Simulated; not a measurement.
# C on the 1x1 (111) surface of fcc Ni, ferromagnetic, one in a 2x1 cell, started at the site 'hollow Ni-Ni-Ni over Ni at depth 2.0 Å'

Method: PBE (plane waves to 420 eV, PAW).

Model: 9-atom slab, 6.0 Å thick at the start under the adsorbate (thin: gaps and levels are the slab's own), 7x14x1 mesh, Fermi-Dirac 0.1 eV, dipole correction, 4 atoms held, the rest relaxed; symmetry of the start imposed; spin-polarised, no spin-orbit, no U, no dispersion correction. At the end it is bonded to 3 Ni. In PBE it is, or lies within 0.03 eV of, the lowest of the starts that converged.

```yaml
adsorption_energy_against_an_atom_of_graphite: 1.69 eV
work_function_of_the_top_face: 5.85 eV
change_of_the_work_function: 0.78 eV
change_of_the_step_from_the_bottom_to_the_top_vacuum_level_against_the_clean_slab: 0.79 eV
energy_released_by_relaxation: 0.90 eV
height of the binding atom over the mean of the host atoms within 0.3 Å of the top one: 1.044 Å
magnetic_moment_of_the_cell: 3.68 μB
nearest_host_atoms_of_the_binding_atom: Ni at 1.74 Å, Ni at 1.81 Å, Ni at 1.81 Å
largest_move_of_a_host_atom: 0.13 Å
cost: very roughly 17 core-minutes
```

A negative adsorption energy means that the adsorbate is more stable on the surface than in its reference.
